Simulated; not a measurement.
System: TaS₂ (P6₃/mmc, No. 194; undistorted form, which takes a superstructure on cooling). Method: r²SCAN+rVV10 (plane waves, PAW).

The run printed, among other lines:

```
Relaxation: its limit of steps is 80 (relax.max_steps)
Crystal: 6 atoms, lattice volume = 118.670 Å³
Basis set: ecut = 560 eV, 3599 PW (Γ), exchange–correlation on 81×81×288 points (27 copies of the dense FFT grid, shifted against one another)
Bands: 31, of which v1, the nominal top of the filled ones, is band 25 counted from 1 (24 counted from 0)
Symmetry: 24 space group operations
Space group: P63/mmc (ITA 194), of the structure as read, at distance tolerance 4.9e-5 Å
k-points: 148 of 1944
Initial density: superposition of atomic densities (chi_scale 0.1, normalization cell, long waves kept (reshape's long-wave potential 0.11 eV rms))
Functional: x = r2scan, c = r2scan + rvv10(b = 11.95, C = 0.0093); τ floored in thin density (d = 2e-4 eV/Å³)
SCF iter   1: F=—  HF=-23515.202044 eV  |F-HF|=—  |Δ(HF+E_count)|=         —  Δρ=5.78e-2  dr2=1.55e1  dr2_τ=3.29e-1
SCF iter   2: F=—  HF=-23513.491347 eV  |F-HF|=—  |Δ(HF+E_count)|=    1.71e0  Δρ=2.84e-2  dr2=2.93e0  dr2_τ=1.65e-1
  ...
SCF 1 converged in 9 iterations: F = -23512.970848 eV  dr2 = 1.88e-8
Crystal: 6 atoms, lattice volume = 118.670 Å³
Basis set: ecut = 560 eV, 3575 PW (Γ), exchange–correlation on 81×81×288 points (27 copies of the dense FFT grid, shifted against one another)
  ...
SCF 3 converged in 5 iterations: F = -23512.985142 eV  dr2 = 9.63e-8
Crystal: 6 atoms, lattice volume = 118.670 Å³
Basis set: ecut = 560 eV, 3563 PW (Γ), exchange–correlation on 81×81×288 points (27 copies of the dense FFT grid, shifted against one another)
SCF 4 converged in 5 iterations: F = -23512.985337 eV  dr2 = 1.41e-7
Crystal: 6 atoms, lattice volume = 118.670 Å³
Basis set: ecut = 560 eV, 3551 PW (Γ), exchange–correlation on 81×81×288 points (27 copies of the dense FFT grid, shifted against one another)
SCF 5 converged in 5 iterations: F = -23512.985516 eV  dr2 = 2.23e-8
Crystal: 6 atoms, lattice volume = 118.670 Å³
SCF iter   5: F=—  HF=-23512.985513 eV  |F-HF|=—  |Δ(HF+E_count)|=  2.55e-11  Δρ=1.89e-7  dr2=5.39e-11  dr2_τ=4.36e-12
SCF iter   6: F=-23512.985513 eV  HF=-23512.985513 eV  |F-HF|=0.00e0  |Δ(HF+E_count)|=  1.09e-11  Δρ=4.86e-8  dr2=2.65e-12  dr2_τ=3.31e-13
SCF 6 converged in 6 iterations: F = -23512.985513 eV  dr2 = 2.65e-12
SCF converged after 6 iterations
Free energy (F): -23512.985513 eV
Internal energy: -23512.948602 eV  (E = F + TS)
E sigma→0 (E₀):  -23512.967058 eV
Fermi energy:    9.166603 eV
--- Forces (eV/Å), atoms counted from 1 ---
  atom   1  Ta     0.00000000     0.00000000    -0.00000000
  atom   2  Ta     0.00000000    -0.00000000     0.00000000
  atom   3  S      0.00000000     0.00000000     0.00013568
  atom   4  S     -0.00000000    -0.00000000     0.00013568
  atom   5  S      0.00000000     0.00000000    -0.00013568
  atom   6  S      0.00000000    -0.00000000    -0.00013568
--- Stress (GPa, compression-positive) ---
       -0.644461      -0.000000      -0.000000
        0.000000      -0.644461       0.000000
       -0.000000       0.000000      -0.644335
  P = ⅓ Tr σ = -0.6444 GPa (-6.444 kbar)
```

Write an input file that could have produced this run (the log leaves some choices open).

This is not unique; one that fits is 
Input:
```yaml
crystal:
  lattice:
    - [3.345653653, 0.0, 0.0]
    - [-1.6728268265, 2.8974210558, 0.0]
    - [0.0, 0.0, 12.241872915]
  atoms:
    - { symbol: Ta, position: [0.0, 0.0, 0.25] }
    - { symbol: Ta, position: [0.0, 0.0, 0.75] }
    - { symbol: S, position: [0.3333333333, 0.6666666667, 0.1222938846] }
    - { symbol: S, position: [0.6666666667, 0.3333333333, 0.6222938846] }
    - { symbol: S, position: [0.3333333333, 0.6666666667, 0.3777061154] }
    - { symbol: S, position: [0.6666666667, 0.3333333333, 0.8777061154] }
basis:
  ecutwfc: 560
  ecutrho_ratio: 4
  xc_grid: 3
kpoints:
  mp_grid: { grid: [18, 18, 6] }
hamiltonian:
  xc: r2scan
  dispersion: rvv10
  pseudopotentials: { paw: { folder: ./paw }, kind: paw }
scf:
  occupations: { method: fermi_dirac, width: 0.05 }
output:
  forces: true
  stress: true
  eigenvalues: true
relax:
  f_tol: 0.004
  escape_saddle: false
  max_steps: 80
  cell: { stress_tol: 0.02, fix: [volume] }
```

The cell is one volume of an energy–volume scan, off the minimum.

The PAW data were made under PBE.

The result took very roughly 4 core-minutes.
